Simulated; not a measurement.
The starting structures come from a database of crystals and need not be the phases stable at ambient conditions.

 Where the default PAW files enter, the runs use the earlier of the program's two default sets.

Crystal: GaAsO4 (P3_121, not sure to be the ambient phase, 18 atoms a cell, 13.7 Å³ an atom, -2 GPa at this level); both levels run on this one cell.

Complex bands along the normal of (001) by the program (plane waves, PAW, no spin-orbit coupling). r2SCAN gives a gap of 4.03 eV and a slowest mid-gap decay of 0.340 1/Å.

Q: What does PBE give on the same cell, and what does that do to the current through 2 nm?

A: Gap 3.41 eV, κ = 0.315 1/Å. The mid-gap transmission through 2 nm changes by exp(2 × 20 × (0.340 − 0.315)) = a factor of 2.7 against r2SCAN.

The program is an electronic-structure code.
